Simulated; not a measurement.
Structure of molten IGZO (In9Ga9Zn9O37) (periodic cell): The frame is taken from the liquid, at a set temperature of 2300 K (mean kinetic temperature of the stretch 2252 K), run with the CHGNet potential and a short-range wall. O atoms were pushed apart under 1.9 Å during the dynamics, to hinder bonds among them. The volume is set by the preparation, not predicted. It is a model cell: composition and starting density were chosen by hand, and all elements were melted together. Formal charges leave 2 holes over. Levels lie close to the Fermi energy in this frame, and no moments were tried. The stretch lasted under a few ps.

```xyz
64
Lattice="9.3151 0.0000 0.0000 0.0000 9.3151 0.0000 0.0000 0.0000 9.3151" Properties=species:S:1:pos:R:3 pbc="T T T"
In     2.5757     7.2002     0.3052
In     2.4057     0.4905     6.6968
In     4.3140     8.9862     3.8872
In     7.7920     5.7162     6.8870
In     0.0270     2.3421     0.0071
In     6.5895     0.9019     2.6700
In     4.9357     0.0869     0.2474
In     0.0808     2.5034     5.8852
In     0.9460     8.9471     2.7132
Ga     1.7198     7.0117     5.9225
Ga     0.1142     2.5581     2.9981
Ga     5.8856     6.2178     0.4702
Ga     3.0881     5.8628     3.4486
Ga     3.2380     2.8472     4.2837
Ga     6.0725     1.9261     5.2036
Ga     5.9888     8.5240     7.3048
Ga     6.4025     3.0560     7.9713
Ga     0.7738     5.4404     0.9984
Zn     6.4575     7.1129     3.2420
Zn     6.2040     3.9436     3.3700
Zn     3.6455     3.0092     1.0680
Zn     8.1571     8.5834     5.1597
Zn     7.8300     7.4976     1.0705
Zn     2.8335     4.5193     8.1001
Zn     4.7955     5.3426     5.7718
Zn     8.7662     5.6962     4.2420
Zn     0.0004     8.6259     7.9718
O      1.8092     8.3447     8.0619
O      0.3500     7.2138     1.3283
O      2.4762     8.5543     5.1825
O      4.2744     4.2728     4.0822
O      2.3693     2.5587     5.8746
O      8.3545     7.9145     3.3604
O      7.7851     5.7315     9.0659
O      9.2448     7.5080     6.1870
O      1.4120     5.9554     4.1773
O      8.6483     1.1251     1.7397
O      0.0556     4.6475     6.1082
O      5.7317     6.8070     6.3354
O      4.3866     6.9984     3.8306
O      5.1347     4.7730     1.4224
O      5.2295     2.3556     2.4681
O      6.2645     1.5702     9.1994
O      2.9536     9.0335     2.0573
O      4.4958     9.2301     7.2203
O      9.0029     3.8591     1.5244
O      0.2171     1.0416     7.4649
O      7.0806     0.4057     6.4089
O      2.1647     2.8926     9.1701
O      3.0437     5.6699     6.1602
O      7.3076     5.3750     3.4848
O      7.4885     2.4764     3.9214
O      7.1829     8.2244     8.6948
O      0.4651     1.1416     4.1925
O      4.5983     4.3342     8.1178
O      6.3703     3.5792     6.2438
O      4.3237     1.4755     5.0001
O      5.7985     8.2126     1.6139
O      4.5274     7.0071     8.8879
O      1.8781     3.6389     3.3697
O      6.4657     8.9808     4.1973
O      1.4536     5.6590     8.5815
O      8.0660     3.4036     7.9523
O      2.7262     5.4410     1.6872
```

These are PBE, scalar-relativistic without spin-orbit coupling (plane waves to 420 eV, PAW) values and carry that method's errors. Sampling: the zone centre alone; Fermi-Dirac width 0.1 eV; no spin polarisation. One k-point is coarse where levels lie close to the Fermi energy, as here: forces can move by some tenths of an eV/Å on a denser mesh.

Question: What static pressure (without the ions' kinetic part) does the frame have on this sampling and cutoff?

Answer: 5.45 GPa

Question: What forces act on the atoms?

Answer: 
| atom | Fx | Fy | Fz |
|---|---|---|---|
| In1 | 1.24 | 0.49 | 0.05 |
| In2 | 1.36 | 3.05 | 1.20 |
| In3 | -2.64 | -0.33 | 0.52 |
| In4 | -0.54 | -0.21 | 1.42 |
| In5 | -0.21 | 0.41 | -0.76 |
| In6 | 3.24 | 0.92 | -3.78 |
| In7 | -1.80 | 0.29 | -1.47 |
| In8 | 0.58 | 1.10 | 1.05 |
| In9 | -1.01 | -0.64 | 0.46 |
| Ga10 | 0.88 | -1.90 | -0.74 |
| Ga11 | 0.33 | 1.36 | -1.08 |
| Ga12 | -0.78 | -2.51 | -0.78 |
| Ga13 | -0.45 | -2.44 | -0.45 |
| Ga14 | -1.31 | -0.47 | 0.58 |
| Ga15 | 2.10 | -0.02 | 2.61 |
| Ga16 | 3.61 | -3.32 | -1.56 |
| Ga17 | -4.43 | -1.25 | 2.31 |
| Ga18 | -0.87 | -3.10 | 0.72 |
| Zn19 | -0.86 | -0.62 | 0.81 |
| Zn20 | -1.71 | -0.32 | -1.69 |
| Zn21 | 0.93 | 0.93 | 0.56 |
| Zn22 | -0.44 | 1.55 | -0.19 |
| Zn23 | 0.62 | 0.64 | -0.36 |
| Zn24 | -1.13 | -0.23 | -1.25 |
| Zn25 | 0.49 | -1.09 | 0.00 |
| Zn26 | 5.36 | 0.42 | 1.42 |
| Zn27 | -2.92 | -1.62 | 0.51 |
| O28 | 1.22 | -0.52 | 0.34 |
| O29 | 1.56 | 0.78 | -0.26 |
| O30 | -0.15 | -0.77 | -1.87 |
| O31 | 1.65 | 2.29 | 0.53 |
| O32 | -2.08 | -0.91 | 2.16 |
| O33 | 1.69 | -0.39 | -0.62 |
| O34 | -1.79 | 0.64 | 0.74 |
| O35 | -0.16 | -1.17 | 1.37 |
| O36 | -0.96 | 2.04 | 0.71 |
| O37 | 1.07 | -0.15 | -0.32 |
| O38 | -0.50 | -0.10 | -1.54 |
| O39 | 3.59 | 0.58 | 0.71 |
| O40 | 1.71 | -0.34 | -0.19 |
| O41 | 1.00 | 0.32 | -0.14 |
| O42 | -2.00 | 0.11 | -0.68 |
| O43 | -0.23 | 1.21 | -0.50 |
| O44 | 0.07 | -0.02 | -0.42 |
| O45 | -4.80 | 2.87 | 1.43 |
| O46 | 1.18 | 0.39 | 0.54 |
| O47 | 0.99 | 2.52 | -0.27 |
| O48 | 0.35 | 1.88 | -1.06 |
| O49 | 0.23 | -0.61 | 0.46 |
| O50 | -2.27 | 0.41 | 1.33 |
| O51 | -3.23 | 0.77 | -1.58 |
| O52 | -0.08 | 0.02 | 0.86 |
| O53 | 1.28 | 0.38 | -0.55 |
| O54 | 0.14 | -0.03 | 0.49 |
| O55 | 2.89 | -1.24 | 0.41 |
| O56 | -1.41 | -0.55 | -2.65 |
| O57 | 0.68 | -0.72 | -0.89 |
| O58 | 1.37 | -0.69 | 1.61 |
| O59 | -0.21 | 1.39 | 0.07 |
| O60 | -1.84 | -2.34 | -1.28 |
| O61 | -2.52 | -0.28 | 0.65 |
| O62 | -0.69 | 0.10 | 0.36 |
| O63 | 4.01 | -0.03 | 0.98 |
| O64 | -1.44 | 1.06 | -1.04 |
(forces in eV/Å)
